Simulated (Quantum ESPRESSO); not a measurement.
A self-consistent single point of YbSi2 (I4_1/amd, 6 atoms in the cell) with Quantum ESPRESSO

Computed with PBEsol, SSSP 1.1.2 efficiency (PBE) pseudopotentials (plane waves; Quantum ESPRESSO).

The input file:

```fortran
&CONTROL
    calculation = 'scf',
    prefix = 'pwscf',
    outdir = './tmp',
    pseudo_dir = './',
    verbosity = 'high',
    tprnfor = .true.,
    tstress = .true.,
/
&SYSTEM
    ibrav = 7,
    celldm(1) = 7.9695608826,
    celldm(3) = 3.214093818097,
    nat = 6,
    ntyp = 2,
    ecutwfc = 50,
    ecutrho = 400,
    occupations = 'smearing',
    smearing = 'gaussian',
    degauss = 0.0147,
    input_dft = 'pbesol',
/
&ELECTRONS
    conv_thr = 1.0d-9,
    mixing_beta = 0.4,
/
ATOMIC_SPECIES
Yb   173.0540  Yb.GGA-PBE-paw-v1.0.UPF
Si    28.0850  Si.pbe-n-rrkjus_psl.1.0.0.UPF
ATOMIC_POSITIONS {angstrom}
Yb    0.0000000000    2.1086550000    3.3887075000
Yb    0.0000000000    0.0000000000    6.7774150000
Si    0.0000000000    0.0000000000    1.1409100411
Si   -2.1086550000    0.0000000000    4.5296175411
Si   -2.1086550000    0.0000000000    2.2477974589
Si    0.0000000000    0.0000000000   12.4139199589
K_POINTS {automatic}
7 7 7  0 0 0
```

Output, abridged:

```
     G-vector sticks info
     --------------------
     sticks:   dense  smooth     PW     G-vecs:    dense   smooth      PW
     Sum        3409    1701    513               109989    38913    6343

     bravais-lattice index     =            7
     lattice parameter (alat)  =       7.9696  a.u.
     unit-cell volume          =     813.4516 (a.u.)^3
     number of atoms/cell      =            6
     number of atomic types    =            2
     number of electrons       =        64.00
     number of Kohn-Sham states=           38
     kinetic-energy cutoff     =      50.0000  Ry
     charge density cutoff     =     400.0000  Ry
     scf convergence threshold =      1.0E-09
     mixing beta               =       0.4000
     number of iterations used =            8  plain     mixing
     Exchange-correlation= PBESOL
                           (   1   4  10   8   0   0   0)

     crystal axes: (cart. coord. in units of alat)
               a(1) = (   0.500000  -0.500000   1.607047 )
               a(2) = (   0.500000   0.500000   1.607047 )
               a(3) = (  -0.500000  -0.500000   1.607047 )

     reciprocal axes: (cart. coord. in units 2 pi/alat)
               b(1) = (  1.000000 -1.000000  0.000000 )
               b(2) = (  0.000000  1.000000  0.311130 )
               b(3) = ( -1.000000  0.000000  0.311130 )

     ./Yb.GGA-PBE-paw-v1.0.UPF
     Pseudo is Projector augmented-wave + core cor, Zval = 24.0
     Shape of augmentation charge: BESSEL
     Using radial grid of 1117 points,  8 beta functions with:
     Q(r) pseudized with 0 coefficients

     ./Si.pbe-n-rrkjus_psl.1.0.0.UPF
     Pseudo is Ultrasoft + core correction, Zval =  4.0
     Using radial grid of 1141 points,  6 beta functions with:
     Q(r) pseudized with 0 coefficients

     atomic species   valence    mass     pseudopotential
     Yb               24.00   173.05400     Yb( 1.00)
   [... lines left out ...]
         6        Si     tau(   6) = (   0.0000000   0.0000000   2.9435635  )

   Crystallographic axes

     site n.     atom                  positions (cryst. coord.)
         1        Yb     tau(   1) = ( -0.5000000  0.7500000  0.2500000  )
         2        Yb     tau(   2) = (  0.0000000  0.5000000  0.5000000  )
         3        Si     tau(   3) = (  0.0000000  0.0841700  0.0841700  )
         4        Si     tau(   4) = ( -0.5000000  0.3341700  0.8341700  )
         5        Si     tau(   5) = ( -0.5000000  0.1658300  0.6658300  )
         6        Si     tau(   6) = (  0.0000000  0.9158300  0.9158300  )

     number of k points=    40  Gaussian smearing, width (Ry)=  0.0147
                       cart. coord. in units 2pi/alat
        k(    1) = (   0.0000000   0.0000000   0.0000000), wk =   0.0058309
        k(    2) = (  -0.1428571   0.0000000   0.0444471), wk =   0.0466472
        k(    3) = (  -0.2857143   0.0000000   0.0888942), wk =   0.0466472
   [... 37 lines left out ...]

     Dense  grid:   109989 G-vectors     FFT dimensions: (  90,  96,  96)

     Smooth grid:    38913 G-vectors     FFT dimensions: (  64,  64,  64)

     Initial potential from superposition of free atoms

     starting charge      63.9897, renormalised to      64.0000
     Self-consistent Calculation

     iteration #  1     ecut=    50.00 Ry     beta= 0.40
     Davidson diagonalization with overlap

---- Real-time Memory Report at c_bands before calling an iterative solver
          1059 MiB given to the printing process from OS
           235 MiB allocation reported by mallinfo(arena+hblkhd)
------------------
     ethr =  1.00E-02,  avg # of iterations =  4.0

     Threshold (ethr) on eigenvalues was too large:
     Diagonalizing with lowered threshold

     Davidson diagonalization with overlap

---- Real-time Memory Report at c_bands before calling an iterative solver
          1196 MiB given to the printing process from OS
           252 MiB allocation reported by mallinfo(arena+hblkhd)
------------------
     ethr =  9.94E-04,  avg # of iterations =  3.5

     total energy              =   -2049.99618209 Ry
     estimated scf accuracy    <       0.61868785 Ry

   [... iteration 2 left out ...]

     iteration #  3     ecut=    50.00 Ry     beta= 0.40
     Davidson diagonalization with overlap

   [... lines left out ...]
------------------
     ethr =  9.67E-04,  avg # of iterations =  5.8

     total energy              =   -2050.50381188 Ry
     estimated scf accuracy    <       0.29184886 Ry

   [... 13 blocks of this kind left out ...]

     iteration # 17     ecut=    50.00 Ry     beta= 0.40
     Davidson diagonalization with overlap

---- Real-time Memory Report at c_bands before calling an iterative solver
          1209 MiB given to the printing process from OS
           265 MiB allocation reported by mallinfo(arena+hblkhd)
------------------
     ethr =  3.29E-11,  avg # of iterations =  1.8

     total energy              =   -2050.49249681 Ry
     estimated scf accuracy    <          6.6E-09 Ry

     iteration # 18     ecut=    50.00 Ry     beta= 0.40
     Davidson diagonalization with overlap

---- Real-time Memory Report at c_bands before calling an iterative solver
          1209 MiB given to the printing process from OS
           265 MiB allocation reported by mallinfo(arena+hblkhd)
------------------
     ethr =  1.03E-11,  avg # of iterations =  2.9
     End of self-consistent calculation

          k = 0.0000 0.0000 0.0000 (  4821 PWs)   bands (ev):

   -40.2073 -40.2035 -12.5034 -12.4524 -12.4524 -12.4445 -12.4445 -12.3674
    -0.3064   2.3075   3.1142   7.9442   7.9442   9.0825   9.2355   9.2355
     9.3624  10.2630  11.0075  11.0416  11.0580  11.0580  11.0636  11.0636
    11.0745  11.1301  11.1343  11.1937  11.1937  11.2393  11.2393  11.4118
    11.4394  12.6334  12.7442  13.8489  14.2117  14.2125

     occupation numbers
     1.0000   1.0000   1.0000   1.0000   1.0000   1.0000   1.0000   1.0000
     1.0000   1.0000   1.0000   1.0000   1.0000   1.0000   1.0000   1.0000
     1.0000   1.0000   1.0000   1.0000   1.0000   1.0000   1.0000   1.0000
     1.0000   0.9998   0.9998   0.9992   0.9992   0.9977   0.9977   0.9465
     0.9217   0.0000   0.0000   0.0000   0.0000   0.0000

          k =-0.1429 0.0000 0.0444 (  4840 PWs)   bands (ev):

   -40.2070 -40.2035 -12.4982 -12.4656 -12.4550 -12.4526 -12.4418 -12.3700
    -0.1410   2.2266   3.3435   6.8797   7.9131   8.4433   9.0709   9.3069
     9.8445  10.8357  11.0219  11.0262  11.0596  11.0705  11.0755  11.0863
    11.0988  11.1219  11.1318  11.1825  11.1984  11.2163  11.2362  11.5874
    11.8915  12.4023  13.0423  13.3234  13.3478  13.8779

     occupation numbers
     1.0000   1.0000   1.0000   1.0000   1.0000   1.0000   1.0000   1.0000
     1.0000   1.0000   1.0000   1.0000   1.0000   1.0000   1.0000   1.0000
     1.0000   1.0000   1.0000   1.0000   1.0000   1.0000   1.0000   1.0000
     0.9999   0.9999   0.9998   0.9994   0.9991   0.9986   0.9978   0.6441
     0.0375   0.0000   0.0000   0.0000   0.0000   0.0000

   [... 38 blocks of this kind left out ...]

     the Fermi energy is    11.6397 ev

!    total energy              =   -2050.49249681 Ry
     estimated scf accuracy    <          3.4E-11 Ry
     smearing contrib. (-TS)   =      -0.00344217 Ry
     internal energy E=F+TS    =   -2050.48905464 Ry

     The total energy is F=E-TS. E is the sum of the following terms:
     one-electron contribution =    -831.51368804 Ry
     hartree contribution      =     379.15915704 Ry
     xc contribution           =    -100.07715077 Ry
     ewald contribution        =    -545.59571057 Ry
     one-center paw contrib.   =    -952.46166230 Ry
      -> PAW hartree energy AE =     899.11571968 Ry
      -> PAW hartree energy PS =    -773.06467570 Ry
      -> PAW xc energy AE      =   -1152.19684265 Ry
      -> PAW xc energy PS      =      73.68413636 Ry
      -> total E_H with PAW    =     505.21020102 Ry
      -> total E_XC with PAW   =   -1178.58985705 Ry

     convergence has been achieved in  18 iterations

     Forces acting on atoms (cartesian axes, Ry/au):

     atom    1 type  1   force =    -0.00000000    0.00000000    0.00000000
     atom    2 type  1   force =     0.00000000    0.00000000    0.00000000
     atom    3 type  2   force =     0.00000000    0.00000000    0.01154530
     atom    4 type  2   force =    -0.00000000    0.00000000    0.01154530
     atom    5 type  2   force =     0.00000000   -0.00000000   -0.01154530
     atom    6 type  2   force =     0.00000000    0.00000000   -0.01154530

     Total force =     0.023091     Total SCF correction =     0.000001

          total   stress  (Ry/bohr**3)                   (kbar)     P=      -60.27
  -0.00046379  -0.00000000   0.00000000          -68.23       -0.00        0.00
  -0.00000000  -0.00046379   0.00000000           -0.00      -68.23        0.00
   0.00000000   0.00000000  -0.00030153            0.00        0.00      -44.36

   JOB DONE.
```

The run converged in 18 iterations.

The starting cell comes from a database of computed structures (which also holds hypothetical and non-ambient phases and stackings), without a prior relaxation at this level. Spin polarisation is off. With a pressure of about -6 GPa the cell is away from its equilibrium volume at this level.

Cost on one core of a shared machine: roughly 10 min.
